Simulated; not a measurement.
## fcc Al: the defect V_Al+Sn_Al

These are PBE, PAW (plane waves to 420 eV) values and carry that method's errors. Details: 108-site cell; 4×4×4 shifted k-points; start: the Al site; Al 2.86 Å away; no spin–orbit coupling; not converged in cell size; the relaxation kept the symmetry of the starting site; relaxed from one start, so a lower configuration may exist.

Neighbours after relaxation, in Å: of the emptied site: Sn 2.58; of the Sn atom: Al 2.85, Al 2.85, Al 2.85, Al 2.85, Al 2.96, Al 2.96, Al 3.04, Al 3.04 (the shell may go on).

Formation energies E_f are those of the neutral cell. Chemical conditions: host crystal and elements as references (Δμ(Al) = 0.00 eV, Δμ(Sn) = 0.00 eV; Sn taken from its element, since no compound that bounds it was computed at this level; only phases computed here count, gases as isolated molecules at 0 K). Reference phases: Al: fcc Al, Sn: beta tin.

The name describes the start; the neighbours show where the atoms ended.

```tsv
charge	moment (μB)	point group	largest move off a lattice site (Å)	E_f, host crystal and elements as references (eV)
0	not spin-polarised	C2v	0.27	1.16
```

Point groups are those of the whole cell at tolerances of 0.03 and 0.1 Å ("near" where only the looser one holds); none is given for unsettled states.

All states together cost about 30 core-minutes (a rough figure).
